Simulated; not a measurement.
Co on monolayer 1H WS2, one in a 3x3 cell, energies for each (79.2 Å²). Energies are against an atom of hcp Co, ferromagnetic, without zero-point or thermal terms; each row is named by its start.

Computed with PBE (plane waves to 420 eV, PAW).

Q: Which site binds most strongly?
A) over W at depth 1.6 Å
B) hollow S-S-S
C) top S

A: A, over W at depth 1.6 Å. Adsorption energies: over W at depth 1.6 Å 2.64 eV; hollow S-S-S 3.88 eV; top S 4.22 eV. The hollow run ended at a total moment of 2.5 μB with partly filled levels, not in a whole-number spin state, so its energy may be somewhat too high.
